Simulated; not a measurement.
## hcp Ru (0 0 1) on B4C (0 0 1) (film strained to the substrate, started from cuts of the bulks and a machine-learned relaxation)

A periodic stack without vacuum, hcp Ru (0 0 1) on B4C (0 0 1) (film strained to the substrate, started from cuts of the bulks and a machine-learned relaxation): substrate slab B60C16, film Ru24, surface cells [[0, -1], [1, 0]] and [[0, -2], [2, 0]], film strained by +3.7 and +3.7 %, outermost planes C/C and Ru/Ru as cut, which need not be the usual terminations and can put a slab off its formula.

The B4C here is a hypothetical ordering with B12 icosahedra and C–C–C chains, not the usual B11C icosahedra with C–B–C chains; its gap, and so the barriers, needn't be those of real boron carbide.

The start was prepared with a machine-learned potential, and the result is one local minimum, with the in-plane cell held and forces under 0.04 eV/Å; the film can end far from its bulk form.

Method: PBE (plane waves to 420 eV, PAW). Spin–orbit coupling is left out; the runs are not spin-polarised; PBE gaps are too small against experiment. Its k-point mesh 5×5×1, Fermi–Dirac width 0.05 eV.

- interface area = 27.6 Å²
- period = 33.11 Å
- gaps between the outermost planes at the two interfaces = 1.08 and 1.06 Å
- B–Ru contacts across the interfaces within 1.22 times the sum of covalent radii = 13, mean 2.38 Å
- C–Ru contacts across the interfaces within 1.22 times the sum of covalent radii = 6, mean 2.01 Å
- hole barrier (PBE, at the middle of a substrate layer that carries a field) = 0.84 eV
- electron barrier (PBE, at the middle of a substrate layer that carries a field) = 0.68 eV
- slope of the mean potential energy in the substrate = -2.2 MV/cm × e

```
CELL_PARAMETERS angstrom
      5.64015    -0.00049     0.16875
      2.81999     4.88604     0.11125
      3.13882     2.22977    33.22814
ATOMIC_POSITIONS crystal
  B  0.55858 0.01260 0.06710
  B  0.10735 0.53643 0.32928
  B  0.56063 0.49389 0.06766
  B  0.10734 0.03826 0.32929
  B  0.07998 0.49142 0.06709
  B  0.60553 0.03827 0.32927
  B  0.46589 0.07369 0.15608
  B  0.20933 0.46444 0.23942
  B  0.46568 0.39779 0.15612
  B  0.20936 0.14088 0.23942
  B  0.14156 0.39801 0.15608
  B  0.53290 0.14086 0.23942
  C  0.40681 0.33954 0.05616
  C  0.26805 0.19883 0.34037
  C  0.43566 0.36645 0.01225
  B  0.17446 0.60932 0.18823
  B  0.89365 0.32084 0.08554
  B  0.17459 0.10648 0.18822
  B  0.89234 0.82487 0.08515
  B  0.67743 0.10634 0.18823
  B  0.38807 0.82632 0.08557
  B  0.07298 0.68033 0.27807
  B  0.81658 0.07090 0.36136
  B  0.07298 0.00427 0.27807
  B  0.81657 0.74723 0.36136
  B  0.74906 0.00426 0.27807
  B  0.14021 0.74725 0.36136
  C  0.01423 0.94626 0.17716
  C  0.05174 0.98444 0.09652
  C  0.03338 0.96563 0.13681
  B  0.78183 0.21558 0.31014
  B  0.50016 0.92996 0.20733
  B  0.78184 0.71288 0.31013
  B  0.50009 0.43185 0.20735
  B  0.28452 0.71287 0.31014
  B  0.99822 0.43192 0.20732
  B  0.85571 0.46264 0.03454
  B  0.60151 0.85766 0.11731
  B  0.85606 0.78938 0.03516
  B  0.60220 0.53464 0.11749
  B  0.53000 0.78889 0.03447
  B  0.92536 0.53388 0.11730
  C  0.62146 0.55264 0.29895
  C  0.66078 0.59242 0.21843
  C  0.64114 0.57256 0.25862
  B  0.38913 0.82190 0.43205
  B  0.38914 0.31931 0.43204
  B  0.89172 0.31930 0.43206
  B  0.28613 0.89599 0.52183
  B  0.03359 0.28021 0.60404
  B  0.28613 0.21567 0.52183
  B  0.03369 0.96267 0.60401
  B  0.96645 0.21567 0.52183
  B  0.35118 0.96260 0.60405
  C  0.22873 0.15902 0.42089
  C  0.24842 0.17896 0.38056
  B  0.99511 0.43070 0.55404
  B  0.71485 0.14248 0.45112
  B  0.99509 0.92440 0.55403
  B  0.71483 0.64487 0.45113
  B  0.50136 0.92443 0.55406
  B  0.21247 0.64488 0.45112
  C  0.83613 0.76560 0.54237
  C  0.87552 0.80543 0.46188
  C  0.85583 0.78550 0.50214
  B  0.32986 0.73533 0.57166
  B  0.32988 0.25912 0.57167
  B  0.80615 0.25907 0.57165
  B  0.68013 0.28701 0.39996
  B  0.42389 0.67714 0.48331
  B  0.68014 0.61056 0.39997
  B  0.42390 0.35367 0.48331
  B  0.35660 0.61054 0.39996
  B  0.74735 0.35368 0.48331
  C  0.48345 0.41252 0.58244
  C  0.46176 0.39053 0.62670
  Ru 0.27288 0.71839 0.65948
  Ru 0.77842 0.70736 0.65962
  Ru 0.27310 0.20201 0.65929
  Ru 0.78960 0.20172 0.65950
  Ru 0.42283 0.83861 0.72294
  Ru 0.91002 0.83824 0.72309
  Ru 0.41270 0.34116 0.72449
  Ru 0.91038 0.35122 0.72295
  Ru 0.21754 0.64423 0.78648
  Ru 0.71527 0.64359 0.78798
  Ru 0.21541 0.14352 0.78592
  Ru 0.71616 0.14558 0.78650
  Ru 0.35275 0.78036 0.84975
  Ru 0.85332 0.78091 0.85037
  Ru 0.34895 0.27673 0.85081
  Ru 0.85285 0.28047 0.84970
  Ru 0.16657 0.57948 0.91339
  Ru 0.65360 0.57999 0.91432
  Ru 0.14803 0.07606 0.91194
  Ru 0.65237 0.09380 0.91339
  Ru 0.31482 0.73792 0.97981
  Ru 0.80045 0.72630 0.97488
  Ru 0.29667 0.22061 0.97723
  Ru 0.81052 0.24110 0.98012
```
